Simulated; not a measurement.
**Effect of strain tensor (xx, yy, zz, yz, xz, xy) = (−0.58, +2.83, +1.36, −0.21, −0.86, −0.03) % on Zr**

Consider Zr in the hcp (Mg type) structure (space group P6_3/mmc, No. 194; a = 3.231 Å, c = 5.179 Å; relaxed with 0.1 eV smearing). Axes: x lies along a and z along c of the hexagonal cell.

Modification: strain tensor (xx, yy, zz, yz, xz, xy) = (−0.58, +2.83, +1.36, −0.21, −0.86, −0.03) %; the atoms relax in the strained cell.

Method: PBE, scalar-relativistic without spin-orbit coupling, earlier PAW set. Γ-centred 21×21×11 mesh, Fermi–Dirac width 0.1 eV.

- Volume per atom: 24.26 Å³ (base 23.41 Å³)
- Space group: P-1 (No. 2) (base P6_3/mmc (No. 194))
- Energy relative to the base (free energy F): +12 meV/atom
- Pressure (mean of the normal stresses, compression positive): -3.2 GPa (base 0.0 GPa)
- Band gap: zero (base zero)
- Largest internal atomic displacement: 0.036 Å
- Stress (xx, yy, zz, yz, xz, xy; compression positive): (-1.8, -4.1, -3.5, 0.1, 0.5, 0.0) GPa

No phonon test of stability was made. All final runs are without spin polarisation.
